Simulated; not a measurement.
# Na2S: response to strain

Take Na₂S in the anti-fluorite structure (space group Fm-3m, No. 225; a = 6.501 Å) as the base. Axes: x, y, z lie along the cube axes.

Strains are applied to the cell and any free atomic positions relax; under biaxial strain the out-of-plane vector relaxes too.

Level of theory: DFT with PBEsol, PAW potentials and a 420 eV plane-wave cutoff, no SOC.

| biaxial strain, plane normal [111], relaxed out of plane (%) | out-of-plane strain (%) |
|---|---|
| 0 | 0.00 |
| 0.42 | ? |
| 0.83 | -0.53 |
| 1.25 | -0.79 |
| 1.67 | -1.08 |
| 2.08 | -1.34 |
| 2.5 | -1.60 |

Question: Fit ε⊥ = −νε + γε² (strains in %) to the rows shown and predict the withheld row.

Answer: Least squares on the printed values gives ν = 0.64 (the biaxial Poisson response) and γ = -0.001 (largest residual 0.01 %); this predicts -0.27 %, and the run gives -0.27 %, in agreement.

Stability against distortions was not tested.
